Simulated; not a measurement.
A structure of Zr-slab on MoSe2 (a run towards one local minimum of the spacing) (MoSe2 trigonal-prismatic (1H); facing atoms over hollows or bridges; layers strained to one cell) off equilibrium:

```
CELL_PARAMETERS angstrom
      3.28228     0.00000     0.00000
     -1.64114     2.84254     0.00000
      0.00000     0.00000    31.92000
ATOMIC_POSITIONS crystal
  Se 0.66667 0.33333 0.28195
  Mo 0.33333 0.66667 0.33427
  Se 0.66667 0.33333 0.38659
  Zr 0.33333 0.66667 0.47744
  Zr 0.66667 0.33333 0.55764
  Zr 0.33333 0.66667 0.63784
  Zr 0.66667 0.33333 0.71805
```

Calculation: PBE+D3(BJ) (plane waves to 420 eV, PAW). No spin–orbit coupling; the runs are not spin-polarised. Its k-point mesh 15×15×1, Fermi–Dirac width 0.05 eV. A dipole correction is on.

### Question
What forces act on the atoms (eV/Å, in the order given)?

### Answer
| atom | Fx | Fy | Fz |
|---|---|---|---|
| Se1 | 0.000 | 0.000 | -0.159 |
| Mo2 | 0.000 | 0.000 | -0.141 |
| Se3 | 0.000 | 0.000 | 1.030 |
| Zr4 | 0.000 | 0.000 | -0.096 |
| Zr5 | 0.000 | 0.000 | -0.566 |
| Zr6 | 0.000 | 0.000 | 0.576 |
| Zr7 | 0.000 | 0.000 | -0.644 |
